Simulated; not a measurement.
The reference is SnTe in the rock salt structure (space group Fm-3m, No. 225).

```yaml
crystal:
  lattice:
    - [0.00000, 3.18483, 3.18483]
    - [3.18483, 0.00000, 3.18483]
    - [3.18483, 3.18483, 0.00000]
  atoms:
    - { symbol: Sn, position: [0.00000, 0.00000, 0.00000] }
    - { symbol: Te, position: [0.50000, 0.50000, 0.50000] }
```

Cartesian axes are those of the cell as printed.

The values are results of an electronic-structure code, r2SCAN, PAW, cutoff 500 eV, no spin-orbit coupling, not measurements.

Strains are applied to the cell, with the other cell strains held at zero, and any free atomic positions relax.

One change was made to it. Results:

```json
[
 {"quantity": "energy relative to the base (free energy F)", "base": "0 meV/atom", "after": "+5.5 meV/atom"},
 {"quantity": "band gap", "base": "0.13 eV", "after": "zero"},
 {"quantity": "pressure (mean of the normal stresses, compression positive)", "base": "0.0 GPa", "after": "1.0 GPa"}
]
```

**Question.** Which of these changes matches the shifts?
A. uniaxial strain ε_zz = −2.00 %
B. uniaxial strain ε_zz = −0.50 %
C. uniaxial strain ε_zz = −1.50 %
D. uniaxial strain ε_zz = −1.00 %

**Answer.** A, uniaxial strain ε_zz = −2.00 %. For comparison, the energy relative to the base in the other runs: uniaxial strain ε_zz = −1.50 % gives +3.0 meV/atom; uniaxial strain ε_zz = −1.00 % gives +1.3 meV/atom; uniaxial strain ε_zz = −0.50 % gives +0.3 meV/atom.

Spin-orbit coupling, missing from the scalar runs, can matter with Te. Stability against distortions was not tested. The final runs are not spin-polarised. Gaps under 0.05 eV, about the width of the smearing, are given as zero. A zero or small gap of SnTe can be the functional's error rather than a property of the material.
